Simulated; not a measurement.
```yaml
crystal:
  lattice:
    - [13.36482, 0.00000, 0.00000]
    - [-6.68241, 11.57427, 0.00000]
    - [0.00000, 0.00000, 26.49000]
  atoms:
    - { symbol: Se, position: [0.17900, 0.05102, 0.34238] }
    - { symbol: Se, position: [0.25550, 0.35829, 0.34192] }
    - { symbol: Se, position: [0.33333, 0.66667, 0.34205] }
    - { symbol: Se, position: [0.40934, 0.97323, 0.34243] }
    - { symbol: Se, position: [0.48819, 0.28256, 0.34169] }
    - { symbol: Se, position: [0.56389, 0.59066, 0.34243] }
    - { symbol: Se, position: [0.64171, 0.89721, 0.34192] }
    - { symbol: Se, position: [0.71744, 0.20563, 0.34169] }
    - { symbol: Se, position: [0.79437, 0.51181, 0.34169] }
    - { symbol: Se, position: [0.87202, 0.82100, 0.34238] }
    - { symbol: Se, position: [0.94898, 0.12798, 0.34238] }
    - { symbol: Se, position: [0.02677, 0.43611, 0.34243] }
    - { symbol: Se, position: [0.10279, 0.74450, 0.34192] }
    - { symbol: Pt, position: [0.00000, 0.00000, 0.39285] }
    - { symbol: Pt, position: [0.07682, 0.30733, 0.39264] }
    - { symbol: Pt, position: [0.15401, 0.61609, 0.39221] }
    - { symbol: Pt, position: [0.23052, 0.92318, 0.39264] }
    - { symbol: Pt, position: [0.30838, 0.23101, 0.39180] }
    - { symbol: Pt, position: [0.38391, 0.53792, 0.39221] }
    - { symbol: Pt, position: [0.46208, 0.84599, 0.39221] }
    - { symbol: Pt, position: [0.53788, 0.15331, 0.39206] }
    - { symbol: Pt, position: [0.61543, 0.46212, 0.39206] }
    - { symbol: Pt, position: [0.69267, 0.76948, 0.39264] }
    - { symbol: Pt, position: [0.76899, 0.07738, 0.39180] }
    - { symbol: Pt, position: [0.84669, 0.38457, 0.39206] }
    - { symbol: Pt, position: [0.92262, 0.69162, 0.39180] }
    - { symbol: Se, position: [0.13084, 0.17991, 0.44200] }
    - { symbol: Se, position: [0.20373, 0.48743, 0.44183] }
    - { symbol: Se, position: [0.28370, 0.79627, 0.44183] }
    - { symbol: Se, position: [0.35885, 0.10328, 0.44245] }
    - { symbol: Se, position: [0.43561, 0.41025, 0.44227] }
    - { symbol: Se, position: [0.51257, 0.71630, 0.44183] }
    - { symbol: Se, position: [0.58975, 0.02536, 0.44227] }
    - { symbol: Se, position: [0.66667, 0.33333, 0.44036] }
    - { symbol: Se, position: [0.74442, 0.64115, 0.44245] }
    - { symbol: Se, position: [0.82009, 0.95093, 0.44200] }
    - { symbol: Se, position: [0.89672, 0.25558, 0.44245] }
    - { symbol: Se, position: [0.97464, 0.56439, 0.44227] }
    - { symbol: Se, position: [0.04907, 0.86916, 0.44200] }
    - { symbol: Se, position: [0.20373, 0.71630, 0.55817] }
    - { symbol: Se, position: [0.28370, 0.48743, 0.55817] }
    - { symbol: Se, position: [0.51257, 0.79627, 0.55817] }
    - { symbol: Se, position: [0.13084, 0.95093, 0.55800] }
    - { symbol: Se, position: [0.35885, 0.25558, 0.55755] }
    - { symbol: Se, position: [0.58975, 0.56439, 0.55773] }
    - { symbol: Se, position: [0.82009, 0.86916, 0.55800] }
    - { symbol: Se, position: [0.43561, 0.02536, 0.55773] }
    - { symbol: Se, position: [0.66667, 0.33333, 0.55964] }
    - { symbol: Se, position: [0.89672, 0.64115, 0.55755] }
    - { symbol: Se, position: [0.74442, 0.10328, 0.55755] }
    - { symbol: Se, position: [0.97464, 0.41025, 0.55773] }
    - { symbol: Se, position: [0.04907, 0.17991, 0.55800] }
    - { symbol: Pt, position: [0.07682, 0.76948, 0.60736] }
    - { symbol: Pt, position: [0.15401, 0.53792, 0.60779] }
    - { symbol: Pt, position: [0.38391, 0.84599, 0.60779] }
    - { symbol: Pt, position: [0.00000, 0.00000, 0.60715] }
    - { symbol: Pt, position: [0.23052, 0.30733, 0.60736] }
    - { symbol: Pt, position: [0.46208, 0.61609, 0.60779] }
    - { symbol: Pt, position: [0.69267, 0.92318, 0.60736] }
    - { symbol: Pt, position: [0.30838, 0.07738, 0.60820] }
    - { symbol: Pt, position: [0.53788, 0.38457, 0.60794] }
    - { symbol: Pt, position: [0.76899, 0.69162, 0.60820] }
    - { symbol: Pt, position: [0.61543, 0.15331, 0.60794] }
    - { symbol: Pt, position: [0.84669, 0.46212, 0.60794] }
    - { symbol: Pt, position: [0.92262, 0.23101, 0.60820] }
    - { symbol: Se, position: [0.25550, 0.89721, 0.65808] }
    - { symbol: Se, position: [0.33333, 0.66667, 0.65795] }
    - { symbol: Se, position: [0.56389, 0.97323, 0.65757] }
    - { symbol: Se, position: [0.17900, 0.12798, 0.65762] }
    - { symbol: Se, position: [0.40934, 0.43611, 0.65757] }
    - { symbol: Se, position: [0.64171, 0.74450, 0.65808] }
    - { symbol: Se, position: [0.87202, 0.05102, 0.65762] }
    - { symbol: Se, position: [0.48819, 0.20563, 0.65831] }
    - { symbol: Se, position: [0.71744, 0.51181, 0.65831] }
    - { symbol: Se, position: [0.94898, 0.82100, 0.65762] }
    - { symbol: Se, position: [0.79437, 0.28256, 0.65831] }
    - { symbol: Se, position: [0.02677, 0.59066, 0.65757] }
    - { symbol: Se, position: [0.10279, 0.35829, 0.65808] }
```

All values below come from PBE+D3(BJ) (plane waves to 420 eV, PAW). Scalar-relativistic, without spin–orbit coupling; PBE gaps are too small against experiment. Its k-point mesh 3×3×1, Fermi–Dirac width 0.01 eV. A dipole correction is on.

### Question
Name the layers and their stacking, and give its binding and gap.

### Answer
2 layers of PtSe2, twisted by 32.2° (PtSe2 octahedral (1T)).
```
Quantity                                                                         Result
---------------------------------------------------------------------  ----------------
step of the vacuum level across the stack (top less bottom)                     0.00 eV
interaction energy of the frozen layers                                    -24.9 meV/Å²
interaction energy without the D3 term at this geometry                     +5.0 meV/Å²
PBE gap over the mesh and listed points off it                                  0.75 eV
valence and conduction edges under the vacuum level of the lower face  5.13 and 4.38 eV
```
